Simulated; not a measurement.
A self-consistent single point of ZrCrF6 (Fm-3m, 8 atoms in the cell) with the unnamed code.

Method: PBEsol, PAW files made with PBE (plane waves; the unnamed code).

The change in words: lattice scaled by 0.98. Reference geometry:
```yaml
crystal:
  lattice:
    - [0.00000, 4.11266, 4.11266]
    - [4.11266, 0.00000, 4.11266]
    - [4.11266, 4.11266, 0.00000]
  atoms:
    - { symbol: Zr, position: [0.50000, 0.50000, 0.50000] }
    - { symbol: Cr, position: [0.00000, 0.00000, 0.00000], spin: 3.0 }
    - { symbol: F, position: [0.74565, 0.25435, 0.74565] }
    - { symbol: F, position: [0.25435, 0.74565, 0.25435] }
    - { symbol: F, position: [0.74565, 0.25435, 0.25435] }
    - { symbol: F, position: [0.25435, 0.74565, 0.74565] }
    - { symbol: F, position: [0.74565, 0.74565, 0.25435] }
    - { symbol: F, position: [0.25435, 0.25435, 0.74565] }
```
(The spins are starting values, not results.)

Reference input (self-consistent single point, DFT, PBEsol, plane waves, PAW files made with PBE): kpoints.mp_grid.grid = 5 5 5; hamiltonian.xc = pbesol; hamiltonian.pseudopotentials = {kind: paw} (the program's default PAW files); magnetization.spin_polarized = true; scf.occupations.method = fermi_dirac; scf.occupations.width = 0.1 eV. This run's input differs from it in these lines:

```diff
@@ -2,5 +2,5 @@
   lattice:
-    - [0.000000, 4.112657, 4.112657]
-    - [4.112657, 0.000000, 4.112657]
-    - [4.112657, 4.112657, 0.000000]
+    - [0.000000, 4.030404, 4.030404]
+    - [4.030404, 0.000000, 4.030404]
+    - [4.030404, 4.030404, 0.000000]
   atoms:
```

Output, abridged:

```
SCF iter   1: F=—  HF=-12294.117674 eV  |F-HF|=—  |Δ(HF+E_count)|=         —  Δρ=1.03e-1 (↑1.03e-1 ↓4.81e-2)  dr2=2.06e1  dr2_m=2.72e0  M=4.000 μB ∫|m|=4.089 μB  β_m=0.30  ethr=3.10e-3  ⟨swp⟩=6.2  Hψ=3283  notcnv=0  defer=7
Mixer restart at iter 1: flushing history
all-band conjugate gradients solve this SCF's bands
preconditioner: auto → none
   [... lines left out ...]
SCF iter  10: F=—  HF=-12288.609556 eV  |F-HF|=—  |Δ(HF+E_count)|=   4.63e-7  Δρ=5.44e-6 (↑4.60e-6 ↓5.44e-6)  dr2=5.78e-8  dr2_m=2.20e-8  M=4.000 μB ∫|m|=4.034 μB  β_m=0.86  ethr=2.44e-9  ⟨swp⟩=2.0  Hψ=1439  notcnv=0  defer=10
SCF iter  11: F=-12288.609556 eV  HF=-12288.609556 eV  |F-HF|=2.24e-10  |Δ(HF+E_count)|=   2.06e-8  Δρ=9.45e-7 (↑9.45e-7 ↓9.21e-7)  dr2=5.65e-10  dr2_m=8.72e-10  M=4.000 μB ∫|m|=4.034 μB  ethr=8.50e-11  ⟨swp⟩=4.8  Hψ=2904  notcnv=0
SCF 1 converged in 11 iterations: F = -12288.609556 eV  dr2 = 5.65e-10
Magnetization: 3.9999 μB (36.0000 up, 32.0000 down)
Absolute magnetization: 4.0375 μB (∫|ρ↑−ρ↓|, with the PAW one-centre terms)
Spin contamination: 0.0097 ħ² per cell (⟨S²⟩ above its minimum at these occupations)
Per-site moments (μB) at R_I (Å): [(0.038139784839216644, 0.8168067126449999), (3.1364549205419867, 0.8457349373549999), (0.01361210134072087, 0.816806712645), (0.013612101340720916, 0.8168067126449999), (0.013612101340721003, 0.8168067126449999), [...]
Free energy (F): -12288.609556 eV
Internal energy: -12288.503591 eV  (E = F + TS)
E sigma→0 (E₀):  -12288.556574 eV
Entropy (-TS):   -0.105965 eV (-13.246 meV/atom)
Fermi energy:    6.031915 eV
--- Forces (eV/Å), atoms counted from 1 ---
  atom   1  Zr     0.00000000    -0.00000000    -0.00000000
   [... lines left out ...]
  atom   8  F     -0.00000000    -0.00000000    -0.56410628
--- Stress (GPa, compression-positive) ---
        4.137611      -0.000000      -0.000000
        0.000000       4.137611       0.000000
        0.000000       0.000000       4.137611
  P = ⅓ Tr σ = 4.1376 GPa (41.376 kbar)
  The stress holds the Pulay correction. Without it, at fixed plane waves, as pw.x and ABINIT print it: P = 3.8016 GPa
```

The run converged in 11 iterations. Against the reference run the free energy rises by 5.7 meV/atom, the pressure goes from -2.00 to 4.14 GPa, the largest force goes from 0.021 to 0.564 eV/Å and the size of the net moment stays at 0.50 μB/atom.

The starting cell comes from a database of computed structures (which also holds hypothetical and non-ambient phases and stackings), without a prior relaxation at this level. Its lattice was rescaled by a random factor within 2.5 % of one. For this run, on top of that: lattice scaled by 0.98. With one magnetic atom in the cell only a parallel order is possible. With a pressure of about 4 GPa the cell is away from its equilibrium volume at this level. The unnamed code's pressure includes its estimate of the finite-basis (Pulay) stress.

Keys are those of the unnamed code.
